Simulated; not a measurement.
PbSe: biaxial strain −1.00 %, plane normal [001], relaxed out of plane

The parent structure is PbSe in the rock salt structure (space group Fm-3m, No. 225; a = 6.102 Å). Axes: x, y, z lie along the cube axes.

One thing is altered: compressive biaxial strain of 1.00 % in the plane normal to [001], as in epitaxy on a mismatched substrate; the out-of-plane cell vector and the atoms relax.

Level of theory: PBEsol, PAW, 420 eV (scalar-relativistic without spin-orbit coupling). k-mesh 9×9×9 (Γ-centred); smearing 0.05 eV (Fermi–Dirac).

```csv
quantity,base,changed,shift
volume per atom,28.39 Å³,27.88 Å³,-0.519 Å³
space group,Fm-3m (No. 225),I4/mmm (No. 139),–
shortest interatomic distance,3.051 Å,3.020 Å,-0.031 Å
energy relative to the base (free energy F),0 meV/atom,+2.7 meV/atom,+2.7 meV/atom
"pressure (mean of the normal stresses, compression positive)",0.0 kbar,10.5 kbar,+10.5 kbar
band gap,0.17 eV,0.10 eV,-0.07 eV
gap character,–,direct at N,–
"valley order (the lowest conduction-band minima on the path, energy above the VBM, named in the base's zone)","L along ⟨111⟩ 0.17 eV; a point along ⟨110⟩, about 0.6 Å⁻¹ from Γ 1.03 eV","L along [1-1-1] 0.10 eV; a point along [1-10], about 0.6 Å⁻¹ from Γ 0.98 eV",–
out-of-plane strain,–,+0.17 %,–
ratio −ε⊥/ε∥,–,0.17,–
```

Final structure (turned so that z lies along the plane normal):

```
PbSe
1.0
    4.27134     0.00000     0.00000
    0.00000     4.27134     0.00000
    2.13567    -2.13567     3.05587
Pb Se
1 1
Direct
  0.00000   0.00000   0.00000
  0.50000   0.50000   0.00000
```

With Pb present, leaving out spin-orbit coupling can change the band edges. No phonon test of stability was made. A zero or small gap of PbSe can be the functional's error rather than a property of the material. Labels are those of the standard path for the cell's own space group.
